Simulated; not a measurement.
This input is the reference run, Li2Se in the anti-fluorite structure (space group Fm-3m, No. 225), computed with PBE/PAW, no spin-orbit coupling:

Input:
```yaml
crystal:
  lattice:
    - [0, 3.0031490977, 3.0031490977]
    - [3.0031490977, 0, 3.0031490977]
    - [3.0031490977, 3.0031490977, 0]
  atoms:
    - { symbol: Li, position: [0.25, 0.25, 0.25] }
    - { symbol: Li, position: [0.75, 0.75, 0.75] }
    - { symbol: Se, position: [0, 0, 0] }
basis: { ecutwfc: 420, ecutrho_ratio: 4, xc_grid: 2, fft_grid_basis: typed }
kpoints: { mp_grid: { grid: [10, 10, 10] } }
hamiltonian:
  xc: pbe
  dispersion: none
  pseudopotentials: { kind: paw }
scf: { occupations: { method: fermi_dirac, width: 0.05 }, convergence: { dr2_threshold: 0.0000000003 } }
output: { forces: true, stress: true }
checkpoint: { write: state.ck, write_every: 1000 }
```

### Question
Write the input for this change: tensile biaxial strain of 2.00 % in the plane normal to [001], as in epitaxy on a mismatched substrate; the out-of-plane cell vector and the atoms relax.

### Answer
Input:
```yaml
crystal:
  lattice:
    - [4.3320360675, 0, 0]
    - [0, 4.3320360675, 0]
    - [2.1660180337, -2.1660180337, 2.9731176067]
  atoms:
    - { symbol: Li, position: [0.75, 0.75, 0.5] }
    - { symbol: Li, position: [0.25, 0.25, 0.5] }
    - { symbol: Se, position: [0, 0, 0] }
basis: { ecutwfc: 420, ecutrho_ratio: 4, xc_grid: 2, fft_grid_basis: typed }
kpoints: { mp_grid: { grid: [10, 10, 10] } }
hamiltonian:
  xc: pbe
  dispersion: none
  pseudopotentials: { kind: paw }
scf: { occupations: { method: fermi_dirac, width: 0.05 } }
relax: { f_tol: 0.005, max_steps: 50, cell: { stress_tol: 0.01, fix: [a, b, gamma] } }
output: { forces: true, stress: true }
checkpoint: { write: state.ck, write_every: 1000 }
```
This is the input that was run; other choices of cell and start would serve too.

Stability against distortions was not tested.
